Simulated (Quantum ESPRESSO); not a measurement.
Quantum ESPRESSO 7.5, DFT, PBE, plane waves, PseudoDojo 0.5 standard norm-conserving PBE (local tails restored to the Coulomb form): hBN sheet, 2x2, atoms displaced (B4N4), 8 atoms. Basis and mesh were picked for this test and aren't claimed converged.

- cell: 5.01, 5.01, 14.00 Å; 90, 90, 120°
- distance to the nearest atom: 1.21 to 1.44 Å
- task: scf
- k mesh: 4×4×1
- ecutwfc: 84 Ry
- ecutrho: 336 Ry
- occupations: fixed
- conv_thr: 8e-09 Ry
- tprnfor: true
- tstress: false
- k-point pools (-nk): 4
- diagonalization: david (default)
- k-points computed: 10
- bands: 16
- electrons: 32
- G-vectors of the density: 213335
- FFT grid: 60×60×160

Settings of this run: mixing_mode = plain, mixing_beta = 0.1, mixing_ndim = 8; 8 ranks.

```tsv
SCF iteration	band solver's avg # of iterations (first pass)	estimated scf accuracy (Ry)
1	2.0	1.99078523
2	1.0	1.34412877
3	2.6	0.13734458
4	2.0	0.10564913
5	2.9	0.20848065
6	3.3	0.03281889
7	1.6	0.00574351
8	5.1	0.00454401
9	1.2	0.00721050
10	1.0	0.00394934
11	2.0	0.00058739
12	3.3	0.00020850
13	1.2	0.00029526
14	3.0	0.00005810
15	3.4	0.00001558
16	4.9	0.00006569
17	2.0	0.00003890
18	2.1	0.00002063
19	3.7	0.00000194
20	5.4	0.00001284
21	3.4	0.00002389
22	1.1	0.00001950
23	1.5	0.00001603
24	4.6	0.00000218
25	2.4	0.00000094
26	2.6	0.00000029
27	3.6	0.00000003
28	5.0	0.00000002
29	2.5	5.9E-09
```

It converged after 29 SCF iterations.

### Question
Which change of one setting makes this cycle converge in far fewer steps?

### Answer
One answer among several that fit: mixing_beta = 0.4 (14 SCF iterations) or mixing_beta = 1 (14 SCF iterations) or mixing_beta = 0.7 (default) (15 SCF iterations), all else kept. The other changes of this size gave: mixing_beta = 0.2 (21); mixing_mode = local-TF (42); mixing_mode = TF (73). The first change moves the result by: energy equal as printed, forces (largest component) 0.25 meV/Å. Counts are of single runs.
